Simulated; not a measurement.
# A computed series for Na: response to strain

Start from Na in the bcc (W type) structure (space group Im-3m, No. 229; relaxed with 0.1 eV smearing).

```xyz
1
Lattice="-2.0867 2.0867 2.0867 2.0867 -2.0867 2.0867 2.0867 2.0867 -2.0867" Properties=species:S:1:pos:R:3 pbc="T T T"
Na     0.0000     0.0000     0.0000
```

Cartesian axes are those of the cell as printed.

Strains are applied to the cell and any free atomic positions relax; under biaxial strain the out-of-plane vector relaxes too.

Calculations: PBEsol (PAW, spin-orbit coupling left out).

```tsv
biaxial strain, plane normal [001], relaxed out of plane (%)	out-of-plane strain (%)
-3	5.90
-2.5	4.80
-2	?
-1.5	2.70
-1	1.74
-0.5	0.83
0	0.00
```

Q: Fit ε⊥ = −νε + γε² (strains in %) to the rows shown and predict the withheld row.

A: Least squares on the printed values gives ν = 1.63 (the biaxial Poisson response) and γ = 0.114 (largest residual 0.02 %); this predicts 3.71 %, and the run gives 3.72 %, in agreement.

Stability against distortions was not tested.
